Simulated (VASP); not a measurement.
CsCl: shear stress against shear

CsCl (CsCl type, Pm-3m, 37.283 Å³/atom and stress up to 0.03 GPa in the relaxed cell, cube axes along x, y and z) under an engineering shear γ in the xy plane. PBE in VASP (plane waves, PAW), 480 eV, 8×8×8 Γ-centred mesh, Gaussian smearing 0.05 eV; ions are relaxed, or left where forces stay under 0.02 eV/Å, within the symmetry of each cell. Against the start cell, which lies near the measured one, the relaxed cell differs by 6.6 % in volume; the values below rest on it. Stress is positive for a compressed cell.

Here s stands for strain and y for shear stress.

| strain (%) | shear stress (GPa) |
|---|---|
| 0.00 | 0.00 |
| 0.50 | -0.02 |
| 1.00 | -0.05 |
| 1.50 | -0.07 |
| 3.00 | ? |

Task: Using a straight line, estimate the missing y at s = 3.00 from the other rows, showing the fit.

Result: Means: s 0.75000, y -0.035. About the means, the sum of products is -0.060000 and the sum of squares of s is 1.2500; the slope is their ratio. Least squares gives y = 0.001 - 0.0480·s. Residuals (row less fit): -0.001, 0.003, -0.003, 0.001; standard error 0.003 (degrees of freedom: 2). The slope gives the elastic constant C44 = 4.8 ± 0.3 GPa (± standard error of the fit, which here comes from rounding the stresses to 0.01 GPa). At the withheld row, y = 0.001 - 0.0480 × 3.0 = -0.143 GPa. The calculation gives -0.15 GPa, 0.007 GPa below the prediction (4.7 % of the range of y in the table). The row lies outside the fitted rows, so this is an extrapolation. The scatter of the fitted rows lies at the last printed digit, and nearly all of the miss comes from that rounding too, which makes the slope slightly too shallow: to more digits the stresses at 0.50, 1.00, 1.50 and 3.00 % are -0.0249, -0.0498, -0.0747 and -0.1500 GPa, very nearly proportional to the strain.

Rows are the converged runs of the series near zero and its far end, less any whose ions stayed unrelaxed beside relaxed ones; series whose fitted rows scatter by over a few per cent of the range, as at a crossing or softening among them, aren't shown in this form. Most that stay on the fit to the last digits aren't either.
